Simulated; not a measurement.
An input for PtTe2 on PtTe2 (PtTe2 octahedral (1T); facing Te atop Te, which symmetry holds and which is mostly a maximum against sliding):

Input:
```yaml
crystal:
  lattice:
    - [3.973479149, 0.0, 0.0]
    - [-1.986739575, 3.441133885, 0.0]
    - [0.0, 0.0, 26.66]
  atoms:
    - { symbol: Te, position: [0.666666667, 0.333333333, 0.321338467] }
    - { symbol: Pt, position: [0.0, 0.0, 0.374238029] }
    - { symbol: Te, position: [0.333333333, 0.666666667, 0.426925748] }
    - { symbol: Te, position: [0.333333333, 0.666666667, 0.57307425] }
    - { symbol: Pt, position: [0.0, 0.0, 0.625761971] }
    - { symbol: Te, position: [0.666666667, 0.333333333, 0.678661535] }
  symmetry: { detect: true }
basis:
  ecutwfc: 500
  ecutrho_ratio: 4
  xc_grid: 4
kpoints:
  mp_grid: { grid: [12, 12, 1] }
hamiltonian:
  xc: r2scan
  dispersion: none
  pseudopotentials: { kind: paw }
scf:
  n_extra_bands: 20
  occupations: { method: fermi_dirac, width: 0.05 }
  convergence: { dr2_threshold: 0.000000001 }
output:
  eigenvalues: true
efield:
  axis: 3
  dipole_correction: true
```

The numbers are results of r2SCAN (plane waves to 500 eV, PAW), not measurements. Scalar-relativistic, without spin–orbit coupling. Its k-point mesh 12×12×1, Fermi–Dirac width 0.05 eV. A dipole correction is on.

**Question.** Write the closing report of this run, without the band table and long remarks, to eight decimals at most.

**Answer.** 
```
SCF converged after 15 iterations
an eigenvalue changed by more than its tolerance at an iteration that met the thresholds in force, so the SCF went on 2 times, its first undamped step at …
Free energy (F): -53055.228034 eV
Harris-Foulkes:  -53055.228034 eV  (|F-HF|=0.00e0)
Internal energy: -53055.227044 eV  (E = F + TS)
E sigma→0 (E₀):  -53055.227539 eV
Entropy (-TS):   -0.000991 eV (-0.165 meV/atom)
Fermi energy:    2.771901 eV
Dipole field:    D = 0.000000 V/Å  (p = 0.000000 e·Å, saw-weighted, corrected)
Work function:   Φ+ = 4.5028 eV   Φ− = 4.5028 eV
Levels:          The Fermi level and band energies are counted from a zero that moves with the ramp; work functions are not
--- Per-component energies (eV) ---
  E_band       = -2552.883443
  E_kinetic    = 1997.612578
  E_local      = -97008.149213  (includes V_loc(G=0)·N_el)
  E_nonlocal   = -840.069212
  E_hartree    = 48256.569939
  E_xc         = -961.390674
  E_vxc        = -1123.631916  (∫ρ·V_xc dr)
  E_paw        = -37706.509533  (= ΣΔE_a)
  E_vpaw       = -2163.157642  (= ΣTr[D̂ρ^β])
  E_aug_tail   = 0.000165  (compensation charges beyond the density's cutoff)
  E_vtau       = 71.370860  (kinetic-family band-sum trace: ∫τ·v_τ [+ j·A + Jᵃ·Aᵃ] dr)
  E_efield     = 0.000000  (sawtooth field / dipole correction)
  E_vefield    = 0.000000  (∫n·V_field dr)
  E_ewald      = 33206.032474
  E_core_change = 0.676433  (= ΣΔE_core)
  E_smearing   = -0.000991  (= −TS)
  E_closure    = 0.000000  (closes the sum)
  Σ components = -53055.228034   (vs F -53055.228034, Δ=0.00e0)
```

Cost: very roughly 90 core-seconds.
